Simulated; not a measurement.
```
LiH
1.0
   -0.01944     1.96416     1.98580
    2.03239    -0.05240     2.01876
    2.02056     1.98530    -0.04058
H Li
1 1
Direct
  0.00000   0.00000   0.00000
  0.50000   0.50000   0.50000
```

No spin polarisation.

Method: PBE, scalar-relativistic without spin-orbit coupling, earlier PAW set. k-mesh 14×14×14 (Γ-centred); smearing 0.05 eV (Fermi–Dirac).

### Question
Predict the smallest direct gap and space group.

### Answer
The smallest direct gap comes out as 2.96 eV and the space group comes out as P-1 (No. 2).

The cells carry an imposed strain or load. Stability against distortions was not tested. The cell was made from LiH in the rock salt structure (space group Fm-3m, No. 225) by this change: strain tensor (xx, yy, zz, yz, xz, xy) = (+1.62, −0.14, +0.94, −1.84, −0.19, −0.78) %.
